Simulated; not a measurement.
A computed series for Si: response to strain

The reference is Si in the diamond structure (space group Fd-3m, No. 227; a = 5.434 Å). Axes: x, y, z lie along the cube axes.

Strains are applied to the cell and any free atomic positions relax.

Method: plane-wave PAW DFT at the PBEsol level (unnamed code 420 eV), no spin-orbit coupling.

Notes on the quantities. energy relative to the base: free energy F.

```tsv
change	band gap	smallest direct gap	energy relative to the base
base	0.47 eV	2.52 eV	0 meV/atom
tensor shear ε_xy = +0.86 %	0.36 eV	2.34 eV	+1.4 meV/atom
tensor shear ε_xy = +2.00 %	0.11 eV	2.10 eV	+7.3 meV/atom
tensor shear ε_xy = +0.57 %	0.41 eV	2.40 eV	+0.6 meV/atom
tensor shear ε_xy = +1.43 %	0.25 eV	2.22 eV	+3.8 meV/atom
tensor shear ε_xy = +1.71 %	0.18 eV	2.16 eV	+5.4 meV/atom
tensor shear ε_xy = +1.14 %	0.31 eV	2.28 eV	+2.4 meV/atom
tensor shear ε_xy = +0.29 %	0.44 eV	2.46 eV	+0.2 meV/atom
```

No phonon test of stability was made. A zero or small gap of Si under tensor shear ε_xy = +2.00 %, Si under tensor shear ε_xy = +1.43 % and Si under tensor shear ε_xy = +1.71 % can be the functional's error rather than a property of the material.
